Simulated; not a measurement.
A structure of (Ru,Rh) alloy cell RhRu (hexagonal close-packed start) off equilibrium:

```
CELL_PARAMETERS angstrom
     -0.00153    -4.73927    -4.35065
     -0.00153     4.73927    -4.35065
      5.47381     0.00000     4.35255
ATOMIC_POSITIONS crystal
  Rh 0.58776 0.42052 0.24810
  Ru 0.21196 0.54510 0.00127
  Rh 0.70546 0.03923 0.99775
  Ru 0.33489 0.17091 0.74934
  Rh 0.45582 0.78978 0.49960
  Ru 0.96276 0.29459 0.50119
  Ru 0.07524 0.90947 0.25250
  Rh 0.83234 0.66415 0.75024
  Rh 0.53923 0.20546 0.49775
  Rh 0.16415 0.33234 0.25024
  Ru 0.67091 0.83489 0.24934
  Rh 0.28979 0.95582 0.99960
  Ru 0.40947 0.57524 0.75250
  Rh 0.92052 0.08776 0.74810
  Ru 0.04510 0.71196 0.50127
  Ru 0.79459 0.46276 0.00119
```

The numbers are results of PBE (plane waves to 420 eV, PAW), not measurements. No spin–orbit coupling; the runs are not spin-polarised. Its k-point mesh 6×6×6, Fermi–Dirac width 0.05 eV.

What forces act on the atoms (eV/Å, in the order given), and what is the pressure?


```json
[
 {"atom": "Rh1", "Fx": "-0.093", "Fy": "0.077", "Fz": "-0.054"},
 {"atom": "Ru2", "Fx": "-0.147", "Fy": "-0.031", "Fz": "0.163"},
 {"atom": "Rh3", "Fx": "0.242", "Fy": "0.001", "Fz": "0.037"},
 {"atom": "Ru4", "Fx": "-0.081", "Fy": "-0.068", "Fz": "0.198"},
 {"atom": "Rh5", "Fx": "-0.128", "Fy": "0.114", "Fz": "-0.015"},
 {"atom": "Ru6", "Fx": "0.052", "Fy": "0.004", "Fz": "0.187"},
 {"atom": "Ru7", "Fx": "0.014", "Fy": "-0.056", "Fz": "-0.512"},
 {"atom": "Rh8", "Fx": "0.141", "Fy": "0.005", "Fz": "-0.006"},
 {"atom": "Rh9", "Fx": "0.242", "Fy": "-0.001", "Fz": "0.037"},
 {"atom": "Rh10", "Fx": "0.141", "Fy": "-0.005", "Fz": "-0.006"},
 {"atom": "Ru11", "Fx": "-0.081", "Fy": "0.068", "Fz": "0.198"},
 {"atom": "Rh12", "Fx": "-0.128", "Fy": "-0.114", "Fz": "-0.015"},
 {"atom": "Ru13", "Fx": "0.014", "Fy": "0.056", "Fz": "-0.512"},
 {"atom": "Rh14", "Fx": "-0.093", "Fy": "-0.077", "Fz": "-0.054"},
 {"atom": "Ru15", "Fx": "-0.147", "Fy": "0.031", "Fz": "0.163"},
 {"atom": "Ru16", "Fx": "0.052", "Fy": "-0.004", "Fz": "0.187"}
]
```

Pressure: -3.61 GPa.
